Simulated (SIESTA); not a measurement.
# Convergence study of the k-point mesh for a (001) slab of Zn (cut from a parent of space group no. 194; 4 atoms in the cell)

```
Zn
1.0
    2.67330     0.00000     0.00000
   -1.33665     2.31515     0.00000
    0.00000     0.00000    21.46212
Zn
4
Direct
  0.66667   0.33333   0.44205
  0.33333   0.66667   0.32616
  0.66667   0.33333   0.67384
  0.33333   0.66667   0.55795
```

Level of theory: GGA PBE, numerical atomic orbitals DZP, PseudoDojo PBE standard norm-conserving potentials (rewritten from UPF to PSML) (SIESTA).

Base settings: XC.functional = GGA; XC.authors = PBE; potentials = PseudoDojo PBE standard; PAO.BasisSize = DZP; PAO.EnergyShift = 0.01 Ry; MeshCutoff = 350 Ry; kgrid.MonkhorstPack = 7 7 1; OccupationFunction = MP; OccupationMPOrder = 0; ElectronicTemperature = 1160.45 K.

Only quantities that move along the ladder and can be compared are tabulated.

The starting cell has typed, rounded lattice constants, without a prior relaxation at this level. The slab is cut from that crystal, and its faces are unrelaxed. Its lattice was rescaled by up to half a per cent. Values carry the incompleteness of an atom-centred basis. In the base run, forces exceed 1 eV/Å. Without a gap this mesh is coarse (it stands for a supercell whose shortest in-plane vector is 19 Å).

| kgrid.MonkhorstPack | free energy less the last step's (meV/atom) | largest difference of a force vector from the last step's (eV/Å) |
|---|---|---|
| 3 3 1 | 258.57 | 0.236 |
| 4 4 1 | -9.34 | 0.367 |
| 5 5 1 | 70.66 | 0.104 |
| 6 6 1 | 31.81 | 0.239 |
| 7 7 1 | -13.94 | 0.231 |
| 8 8 1 | 27.24 | 0.249 |
| 9 9 1 | -8.87 | 0.098 |
| 10 10 1 | -2.50 | 0.155 |
| 12 12 1 | -0.30 | 0.086 |
| 14 14 1 | 11.76 | 0.038 |
| 16 16 1 | 2.56 | 0.106 |
| 19 19 1 | -0.12 | 0.026 |
| 23 23 1 | 1.93 | 0.043 |
| 26 26 1 | 0.86 | 0.035 |
| 31 31 1 | 1.30 | 0.014 |
| 36 36 1 | 0.00 | 0.000 |

Coarsest kgrid.MonkhorstPack that holds the free energy within 5 meV/atom of the last step, with all finer ones: 16 16 1; the step before is off by 12 meV/atom.

Coarsest kgrid.MonkhorstPack that holds the forces within 0.02 eV/Å: not settled: the last two steps still differ by 0.014 eV/Å, over half the tolerance, so the ladder does not show it.
